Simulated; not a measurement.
## A computed series for HfO2: alloy series

The reference is HfO2 in the fluorite structure (space group Fm-3m, No. 225; a = 5.059 Å).

The other end (x = 1) is ZrO₂ in the fluorite structure (space group Fm-3m, No. 225): 10.98 Å³/atom, gap 3.89 eV; this end may not be an ambient phase.

Zr replaces a fraction x of Hf; each row is one arrangement (x, atoms in the cell, starting space group or random), fully relaxed.

The values are results of r2SCAN/PAW, scalar-relativistic without spin-orbit coupling, earlier PAW set, not measurements.

Notes on the quantities. gap character: in this cell's own zone, which can be folded.

```csv
variant,gap character,band gap,volume per atom
base,–,4.30 eV,10.79 Å³
"x(Zr) = 0.25, 12 atoms, C2/m","indirect, L₂ → Γ",4.11 eV,10.84 Å³
"x(Zr) = 0.333, 9 atoms, Immm",direct at X,4.05 eV,10.85 Å³
"x(Zr) = 0.333, 9 atoms, P-3m1","indirect, M → Γ",4.05 eV,10.85 Å³
"x(Zr) = 0.5, 12 atoms, I4_1/amd",[?],4.02 eV,10.89 Å³
"x(Zr) = 0.75, 12 atoms, P4/mmm","indirect, M → Γ",3.87 eV,10.93 Å³
"x(Zr) = 0.75, 12 atoms, Pmmm","indirect, X → Γ",3.88 eV,10.93 Å³
"x(Zr) = 0.75, 12 atoms, I4/mmm","indirect, M → Γ",[?],10.93 Å³
```

**Question.** What belongs in the blanks?

**Answer.** 
- x(Zr) = 0.5, 12 atoms, I4_1/amd, gap character: direct at Γ
- x(Zr) = 0.75, 12 atoms, I4/mmm, band gap: 3.91 eV

These are small ordered cells, not random alloys; other orderings at the same x differ. Spin-orbit coupling, missing from the scalar runs, can matter with Hf. Whether these cells are dynamically stable was not tested. This is not the structure that HfO2 has at room temperature and ambient pressure. This is not the structure that ZrO2 has at room temperature and ambient pressure. Labels are those of the standard path for the cell's own space group.
